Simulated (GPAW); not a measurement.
A relaxation of cell and atoms of Al₃GaN₄ (P-43m, 8 atoms in the cell) with GPAW.

Computed with LDA (Perdew-Wang 92), GPAW PAW datasets LDA (gpaw-data 1.0.1) (plane waves; GPAW).

```yaml
crystal:
  lattice:
    - [4.40144, 0.00000, 0.00000]
    - [0.00000, 4.40144, 0.00000]
    - [0.00000, 0.00000, 4.40144]
  atoms:
    - { symbol: Al, position: [0.50000, 0.50000, 0.00000] }
    - { symbol: Al, position: [0.00000, 0.50000, 0.50000] }
    - { symbol: Al, position: [0.50000, 0.00000, 0.50000] }
    - { symbol: Ga, position: [0.00000, 0.00000, 0.00000] }
    - { symbol: N, position: [0.74416, 0.74416, 0.25584] }
    - { symbol: N, position: [0.74416, 0.25584, 0.74416] }
    - { symbol: N, position: [0.25584, 0.25584, 0.25584] }
    - { symbol: N, position: [0.25584, 0.74416, 0.74416] }
```

Reference input (self-consistent single point, DFT LDA (Perdew-Wang 92), plane waves, GPAW PAW datasets LDA (gpaw-data 1.0.1)): mode = pw; ecut = 900 eV; xc = LDA; kpts = 6 6 6; mesh shift (steps) = 0 0 0; occupations.name = fermi-dirac; occupations.width = 0.02 eV; nbands = -4; convergence.density = 1e-05 e/electron; convergence.bands = -2; symmetry.symmorphic = false; symmetry.tolerance = 0.0005. This run's input differs from it in these lines:

```diff
@@ -1,2 +1,4 @@
 from ase import Atoms
+from ase.filters import FrechetCellFilter
+from ase.optimize import LBFGS
 from ase.units import GPa
@@ -30,2 +32,10 @@
 
+target = FrechetCellFilter(atoms)
+
+opt = LBFGS(target, logfile='-')
+converged = opt.run(fmax=0.02, steps=40)
+print('Relaxation converged:', converged)
+print('Cell:', atoms.cell.cellpar().round(4))
+print(atoms.get_scaled_positions().round(5))
+
 energy = atoms.get_potential_energy()
```

Log, with long lists cut:

```
     iter     time        total  log10-change:
                         energy   eigst   dens
iter:   1 --:--:--   -71.466806   +0.11
iter:   2 --:--:--   -69.323355   -0.83  -0.56
iter:   3 --:--:--   -63.239287   -0.14  -0.61
iter:   4 --:--:--   -63.166039   -0.98  -1.02
iter:   5 --:--:--   -63.142903   -1.64  -1.16
iter:   6 --:--:--   -63.079695   -1.86  -1.70
iter:   7 --:--:--   -63.095110   -2.45  -2.22
iter:   8 --:--:--   -63.075034   -2.30  -2.01
iter:   9 --:--:--   -63.076159   -2.93  -2.74
iter:  10 --:--:--   -63.077056c  -2.83  -2.52
iter:  11 --:--:--   -63.074845c  -3.16  -2.48
   [... lines left out ...]
iter:  21 --:--:--   -63.074843c  -5.65  -4.93
iter:  22 --:--:--   -63.074843c  -5.72  -4.88
iter:  23 --:--:--   -63.074843c  -5.98  -4.99
iter:  24 --:--:--   -63.074843c  -6.29  -5.05c
iter:  25 --:--:--   -63.074843c  -6.37  -5.13c
iter:  26 --:--:--   -63.074843c  -6.30  -5.14c
iter:  27 --:--:--   -63.074843c  -6.62  -5.23c
iter:  28 --:--:--   -63.074843c  -7.04  -5.25c
iter:  29 --:--:--   -63.074843c  -6.90  -5.61c
iter:  30 --:--:--   -63.074843c  -7.31  -5.88c
iter:  31 --:--:--   -63.074843c  -7.01  -5.93c
iter:  32 --:--:--   -63.074843c  -7.40  -6.10c
iter:  33 --:--:--   -63.074843c  -7.58c -6.18c
Converged after 33 iterations.

Dipole moment: (-0.000000, -0.000000, 0.000000) |e|*Ang

Energy contributions relative to reference atoms: (reference = -78426.817799)

Kinetic:        +88.876335
Potential:      -78.063717
External:        +0.000000
XC:             -74.361894
Entropy (-ST):   -0.000000
Local:           +0.474434
SIC:             +0.000000
--------------------------
Free energy:    -63.074843
Extrapolated:   -63.074843

Showing only first 2 kpts
 Kpt  Band  Eigenvalues  Occupancy
  0    14      5.74822    2.00000
  0    15      5.74822    2.00000
  0    16      9.12785    0.00000
  0    17      9.12785    0.00000

  1    14      5.60045    2.00000
  1    15      5.60045    2.00000
  1    16      9.45938    0.00000
  1    17      9.72713    0.00000

Fermi level: 6.33982

Gap: 3.380 eV
Transition (v -> c):
   [... lines left out ...]
Occupation numbers: Fermi-Dirac:
Atomic positions and initial magnetic moments
Free energy:    -63.077842
Fermi level: 6.34048
Gap: 3.387 eV
Occupation numbers: Fermi-Dirac:
Atomic positions and initial magnetic moments
Free energy:    -63.080037
Fermi level: 6.34657
Gap: 3.398 eV
   [... lines left out ...]

LBFGS:    5 --:--:--      -63.080783        0.010681
Relaxation converged: True
Cell: [ 4.3927  4.3927  4.3927 90.     90.     90.    ]
[[0.5     0.5     0.     ]
 [0.      0.5     0.5    ]
 [0.5     0.      0.5    ]
 [0.      0.      0.     ]
 [0.74287 0.74287 0.25713]
 [0.74287 0.25713 0.74287]
 [0.25713 0.25713 0.25713]
 [0.25713 0.74287 0.74287]]
Energy (eV): -63.080783
Stress (GPa, Voigt): [0.0125 0.0125 0.0125 0.     0.     0.    ]
```

The run converged. GPAW prints stress with tension positive. 

Summary of the result:
- Free energy E − TS (from the program's reference atoms) = -63.0808 eV
- Top of the valence band (on the code's own zero) = 5.80 eV
- Gap on the k-point mesh = 3.40 eV
- Largest force (vector length) = 0.011 eV/Å
- Final cell = a = 4.3927 Å, b = 4.3927 Å, c = 4.3927 Å, α = 90.00°, β = 90.00°, γ = 90.00°
- Final volume per atom = 10.59 Å³
- Relaxation steps = 5

At such cutoffs GPAW's stress carries a finite-basis (Pulay) error, which enters relaxed cells too; its log prints stress with tension positive.

The starting cell comes from a database of computed structures (which also holds hypothetical and non-ambient phases and stackings), without a prior relaxation at this level. The relaxation keeps the symmetry of its start, so its end need not be a minimum.

Cost on one core of a shared machine: roughly 4 min.
